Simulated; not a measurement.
# A computed series for AgI: thickness series

The reference is AgI in the zinc blende structure (space group F-43m, No. 216).

```
CELL_PARAMETERS angstrom
      0.00000     3.31417     3.31417
      3.31417     0.00000     3.31417
      3.31417     3.31417     0.00000
ATOMIC_POSITIONS crystal
  I  0.75000 0.75000 0.75000
  Ag 0.00000 0.00000 0.00000
```

Cartesian axes are those of the cell as printed.

Free-standing slabs (2 atom(s) a layer) normal to [110] with 15 Å of vacuum; in-plane cell held at bulk.

Computed with PBE (PAW, scalar-relativistic without spin-orbit coupling).

| case | band gap | gap character | shortest interatomic distance |
|---|---|---|---|
| base | 1.34 eV | – | 2.870 Å |
| 1 layer | ___ | ___ | ___ |
| 2 layers | 2.17 eV | direct at Γ | 2.765 Å |
| 3 layers | 1.96 eV | direct at Γ | 2.787 Å |
| 4 layers | 1.83 eV | direct at Γ | 2.778 Å |
| 5 layers | 1.73 eV | direct at Γ | 2.774 Å |
| 6 layers | 1.66 eV | direct at Γ | 2.777 Å |
| 7 layers | 1.61 eV | direct at Γ | 2.775 Å |

### Question
Complete the table.

### Answer

- 1 layer, band gap: 2.70 eV
- 1 layer, gap character: indirect, Z → Γ (Z is the zone boundary along the in-plane 6.63 Å axis, not along the vacuum)
- 1 layer, shortest interatomic distance: 2.621 Å

Spin-orbit coupling, missing from the scalar runs, can matter with I. No phonon test of stability was made. k-point labels follow each cell's own Brillouin zone.
